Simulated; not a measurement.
Start of a relaxation of (BaS)2/(SnTe)4 rock salt (001) superlattice on BaS:

```yaml
crystal:
  lattice:
    - [4.54567, 0.00000, 0.00000]
    - [0.00000, 4.54567, 0.00000]
    - [0.00000, 0.00000, 19.15029]
  atoms:
    - { symbol: Ba, position: [0.00000, 0.00000, 0.00000] }
    - { symbol: S, position: [0.50000, 0.50000, 0.00000] }
    - { symbol: Ba, position: [0.50000, 0.50000, 0.16785] }
    - { symbol: S, position: [0.00000, 0.00000, 0.16785] }
    - { symbol: Sn, position: [0.00000, 0.00000, 0.33481] }
    - { symbol: Te, position: [0.50000, 0.50000, 0.33481] }
    - { symbol: Sn, position: [0.50000, 0.50000, 0.50088] }
    - { symbol: Te, position: [0.00000, 0.00000, 0.50088] }
    - { symbol: Sn, position: [0.00000, 0.00000, 0.66696] }
    - { symbol: Te, position: [0.50000, 0.50000, 0.66696] }
    - { symbol: Sn, position: [0.50000, 0.50000, 0.83304] }
    - { symbol: Te, position: [0.00000, 0.00000, 0.83304] }
```

Level of theory: PBE (plane waves to 420 eV, PAW). No spin–orbit coupling. Its k-point mesh 7×7×2, Fermi–Dirac width 0.01 eV.

Held fixed: cell quantities a, b, angles; free forces relaxed under 0.02 eV/Å.

### Question
What does it relax into, and how much energy is released?

### Answer
The energy falls by 0.190 eV, and the end has space group P4/nmm, which the start had and the run cannot lower.

```yaml
crystal:
  lattice:
    - [4.54567, 0.00000, 0.00000]
    - [0.00000, 4.54567, 0.00000]
    - [0.00000, 0.00000, 19.40499]
  atoms:
    - { symbol: Ba, position: [0.00000, 0.00000, 0.00262] }
    - { symbol: S, position: [0.50000, 0.50000, 0.99977] }
    - { symbol: Ba, position: [0.50000, 0.50000, 0.16523] }
    - { symbol: S, position: [0.00000, 0.00000, 0.16808] }
    - { symbol: Sn, position: [0.00000, 0.00000, 0.33085] }
    - { symbol: Te, position: [0.50000, 0.50000, 0.34114] }
    - { symbol: Sn, position: [0.50000, 0.50000, 0.50414] }
    - { symbol: Te, position: [0.00000, 0.00000, 0.49818] }
    - { symbol: Sn, position: [0.00000, 0.00000, 0.66371] }
    - { symbol: Te, position: [0.50000, 0.50000, 0.66967] }
    - { symbol: Sn, position: [0.50000, 0.50000, 0.83700] }
    - { symbol: Te, position: [0.00000, 0.00000, 0.82671] }
```
